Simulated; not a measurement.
Amorphous Sn₁₈O₃₆

A CHGNet melt-quench gave the starting glass, which DFT then relaxed. O atoms were pushed apart under 1.9 Å during the dynamics, to hinder bonds among them. It is the lowest in DFT energy of 2 quenches. It is a model cell: composition and starting density were chosen by hand, and all elements were melted together. No dispersion term was used. It was annealed in between by ab initio MD, 121 steps of 2.0 fs from 1265 K.

Methods: PBE, scalar-relativistic without spin-orbit coupling; r2SCAN, scalar-relativistic without spin-orbit coupling. Geometry, pressure, stress and energy are those of the PBE run. Its sampling: a 2×2×2 Γ-centred mesh; Fermi-Dirac width 0.02 eV; no spin polarisation. Other functionals are single points at the zone centre (r2SCAN at 500 eV), free to take moments where seeds were set. At PBE the levels at the filled edge of the gap are localised (band-tail or defect states), and the nearest spread-out levels lie 1.0 eV apart at the zone centre.

| Item | Result |
|---|---|
| Number of atoms in the cell | 54 |
| Density (held, not predicted) | 5.72 g/cm³ |
| Volume per atom | 14.57 Å³ |
| Pressure on a 2×2×2 Γ-centred mesh | -0.69 GPa |
| Largest force and stress component on that mesh (the relaxation ran on the zone centre alone) | 0.08 eV/Å and 4.1 GPa |
| Energy relative to rutile SnO2 (lowest mix at this level among the phases computed, not always the ambient ones) | 23.1 kJ/mol-atom |
| Level gap on a 2×2×2 Γ-centred mesh (PBE) | 0.67 eV |
| Level gap at the zone centre (PBE) | 0.72 eV |
| Level gap at the zone centre (r2SCAN) | 1.16 eV |

Bonds are counted up to Sn-Sn 3.06 Å, Sn-O 2.42 Å, O-O 1.58 Å. Two cations that share two anions don't count as bonded, nor two that share one unless they lie closer than Sn-Sn 2.97 Å.

* **Mean coordination of Sn by anions**: 5.61 (7 with 5, 11 with 6)
* **Mean coordination of O**: 2.81 (7 with 2, 29 with 3)
* **Mean Sn-O bond**: 2.106 Å (spread 0.076 Å, 101 counted)
* **Bond angle at Sn**: mean 104.6°, spread 29.3°

Its density started from a set value of 5.72 g/cm³. Cooling (nominally 84 K/ps over its main leg) ran many orders faster than in experiment, which tends to leave more defects and strain. One small periodic cell is one sample of the glass; other quenches scatter about these values. The volume was held where the preparation left it, at a PBE pressure of -0.7 GPa (tension). Stress components on the final sampling reach 4.1 GPa.
